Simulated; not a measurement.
Functionals compared on H on the 1x1 (111) surface of fcc Au (the real clean face reconstructs), one in a 2x2 cell, started at the site 'hollow Au-Au-Au over Au at depth 4.8 Å', in the program (plane waves, PAW). The structure was relaxed with PBE; the other rows are single points on it, each with its references at the same level. Cutoff 420 eV (500 eV for r2SCAN).

Slab: 17 atoms, 7.2 Å thick at the start under the adsorbate (thin: gaps and levels are the slab's own); k 6x6x1, smearing 0.1 eV, dipole-corrected; 8 atoms held, the rest relaxed; symmetry of the start imposed; no spin, no spin-orbit, no U, no dispersion correction. At the end it is bonded to 3 Au. In PBE it is, or lies within 0.03 eV of, the lowest of the starts that converged. These notes are the PBE run's. Adsorption energies are against ½ H2(g). A negative adsorption energy means that the adsorbate is more stable on the surface than in its reference.

| functional | adsorption energy (eV) | work function of the top face (eV) | change of the work function (eV) | rough cost of the single point |
|---|---|---|---|---|
| PBE | 0.17 | 5.07 | -0.05 | – |
| RPBE | 0.34 | 4.90 | -0.04 | roughly 110 core-seconds |
| r2SCAN | [?] | [?] | [?] | about 4 core-minutes (a rough figure) |

Task: Complete the blanks.

Result: 
- r2SCAN, adsorption energy (eV): 0.15
- r2SCAN, work function of the top face (eV): 5.10
- r2SCAN, change of the work function (eV): -0.04

The program is a code for electronic structure.
